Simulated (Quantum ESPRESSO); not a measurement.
σyy against uniaxial strain in rock-salt MgO (space group 225): C12 (Quantum ESPRESSO, PBE)

```yaml
crystal:
  lattice:
    - [0.00000, 2.12803, 2.12803]
    - [2.09611, 0.00000, 2.12803]
    - [2.09611, 2.12803, 0.00000]
  atoms:
    - { symbol: Mg, position: [0.00000, 0.00000, 0.00000] }
    - { symbol: O, position: [0.50000, 0.50000, 0.50000] }
```

Method: PBE, PSlibrary PAW (PBE) pseudopotentials (plane waves; Quantum ESPRESSO). Settings: ecutwfc = 143 Ry; ecutrho = 858 Ry; occupations = smearing; smearing = fermi-dirac; degauss = 0.000734986 Ry; potentials = {Mg: Mg.pbe-spn-kjpaw_psl.1.0.0.UPF, O: O.pbe-n-kjpaw_psl.0.1.UPF}; K_POINTS = automatic 16 16 16 0 0 0; conv_thr = 1e-10 Ry. The cell above is the first row's. The rows stretch one cube axis (x) by the strain ε and hold the other two. Stress is positive in tension. In all rows fractional positions and the k mesh are held.

```csv
ε (%),σyy (GPa)
-1.5,-1.29
-1.0,-0.82
-0.5,-0.36
0.0,0.09
0.5,0.54
1.0,0.97
1.5,1.40
2.0,?
```

Taking a parabola for σyy over the 7 complete rows: Least squares gives σyy = 0.092 + 0.8964·ε - 0.0167·ε². Residuals (row less fit): 0.000, 0.001, 0.000, -0.002, 0.004, -0.002, 0.001; standard error 0.003 (degrees of freedom: 4). The slope at ε = 0, 0.8964 GPa per cent, gives C12 ≈ 100 × 0.8964 = 90 GPa, for the static lattice.

Task: Predict the withheld σyy at ε = 2.0 from the fit, and compare with the calculation.

Result: σyy = 0.092 + 0.8964 × 2.0 - 0.0167 × 2.0² = 1.818 GPa. The calculation gives 1.81 GPa, 0.008 GPa below the prediction (0.3 % of the range of σyy in the table). The row lies outside the fitted rows, so this is an extrapolation.

Carrying the step between the two nearest rows on in a straight line would have given 1.83, off by 0.02; series whose last step already gives the withheld value aren't shown. The reference cell has the volume at which an earlier scan in this program and functional put its minimum by a fit. The runs keep the symmetry of the cell, so they don't test it for distortions. The unstrained cell stands at a pressure of -0.09 GPa, and the constants belong to that pressure. By symmetry this strain leaves no force on the atoms; the largest in the rows is 0.000 eV/Å. Cutoffs and mesh are single choices, not tested for convergence of this quantity. Series with a scatter that would blur these digits, or in which a gap closes, are not shown. Strain series were run only where this level's volume lies within 10 % of a first guess from the measured size.
